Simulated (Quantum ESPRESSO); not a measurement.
# Zone-centre phonon calculation of NaF (Fm-3m, 2 atoms in the cell) at several settings

```yaml
crystal:
  lattice:
    - [-2.25778, 0.00000, 2.25778]
    - [0.00000, 2.25778, 2.25778]
    - [-2.25778, 2.25778, 0.00000]
  atoms:
    - { symbol: Na, position: [0.00000, 0.00000, 0.00000] }
    - { symbol: F, position: [0.50000, 0.50000, 0.50000] }
```

Base: PBE, PseudoDojo standard norm-conserving (PBE) pseudopotentials run with Quantum ESPRESSO. Its settings: ecutwfc = 90 Ry; occupations = fixed; potentials = {Na: Na.upf, F: F.upf}; K_POINTS = automatic 9 9 9 1 1 1; nbnd = 10; conv_thr = 1e-10 Ry. Starting volume 11.51 Å³ per atom.

Each line gives the change from the base single point and the result:

- ph.x.tr2_ph: default → 1e-14; ph.x.fildyn: default → dyn.G; ph.x.epsil: default → true; dynmat.x.fildyn: default → dyn.G; dynmat.x.asr: default → crystal; potentials: PseudoDojo standard norm-conserving (LDA) [DFT, LDA (PW92), plane waves, PseudoDojo standard norm-conserving (LDA) pseudopotentials]: zone-centre frequencies (cm⁻¹; negative means imaginary) 0, 0, 0, 270, 270, 270; ε∞ at this k-point mesh, which may be far from converged in small-gap cells (xx, yy, zz) 1.93, 1.93, 1.93; Born charges at this mesh (mean of the diagonal, e) Na 1.00, F -1.00.
- ecutwfc: 90 Ry → 63 Ry; ph.x.tr2_ph: default → 1e-14; ph.x.fildyn: default → dyn.G; ph.x.epsil: default → true; dynmat.x.fildyn: default → dyn.G; dynmat.x.asr: default → crystal: pressure -12.55 GPa (an artefact of the too low cutoff: the same cell gives about +7 GPa at 90 Ry); zone-centre frequencies (cm⁻¹; negative means imaginary) 0, 0, 0, 313, 313, 313; ε∞ at this k-point mesh, which may be far from converged in small-gap cells (xx, yy, zz) 1.89, 1.89, 1.89; Born charges at this mesh (mean of the diagonal, e) Na 1.00, F -1.00.

The starting cell comes from a database of computed structures (which also holds hypothetical and non-ambient phases and stackings), without a prior relaxation at this level. Its lattice was rescaled by a random factor within 2.5 % of one. In the base run, with a pressure of about 7 GPa the cell is away from its equilibrium volume at this level.

At 63 Ry the acoustic modes lie at 87 cm⁻¹ before the sum rule is imposed (21 cm⁻¹ in the LDA run at 90 Ry), so the frequencies at 63 Ry aren't converged, and their difference from the LDA run mixes cutoff and functional.

Frequencies and response belong to this unrelaxed cell, and polar modes hold no LO-TO splitting.
